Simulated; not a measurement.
## Carrier properties of CdTe (R3m)

```yaml
crystal:
  lattice:
    - [-0.05576, 3.23495, 3.23495]
    - [3.23495, -0.05576, 3.23495]
    - [3.23495, 3.23495, -0.05576]
  atoms:
    - { symbol: Cd, position: [0.99831, 0.99831, 0.99831] }
    - { symbol: Te, position: [0.25169, 0.25169, 0.25169] }
```

Calculation: PBE with spin-orbit coupling, rigid bands (plane waves, PAW). Condition of this run: biaxial stress in (111) of -1 GPa (compression positive) (the target of the relaxation). Geometry: cell and atoms relaxed with PBEsol, then loaded as said.

```
Quantity                                                                                                                                                       Value
---------------------------------------------------------------------------------------------------------------------------------------  ---------------------------
band gap                                                                                                                                                     0.40 eV
electron conductivity mass (300 K, dilute)                                                                                                                  0.062 mₑ
hole conductivity mass (300 K, dilute)                                                                                                                       0.40 mₑ
effective density of states N_c (300 K)                                                                                                                  3.3e17 cm⁻³
effective density of states N_v (300 K)                                                                                                                  6.5e18 cm⁻³
density-of-states mass, electrons                                                                                                                           0.056 mₑ
density-of-states mass, holes                                                                                                                                0.41 mₑ
Seebeck coefficient, n-type 1e19 cm⁻³, 300 K                                                                                                                -47 μV/K
Seebeck coefficient, p-type 1e19 cm⁻³, 300 K                                                                                                                236 μV/K
best p-type power factor at 300 K for τ = 10 fs (best axis; densities from 1e16 to 1e21 cm⁻³ tried, whether or not they can be reached)  5.0 μW/(cm·K²) at 1e20 cm⁻³
```

Rigid bands; masses and Seebeck coefficients take one relaxation time τ for all states and one kind of carrier; polarons and phonon drag are left out. Geometry: cell and atoms relaxed with PBEsol.
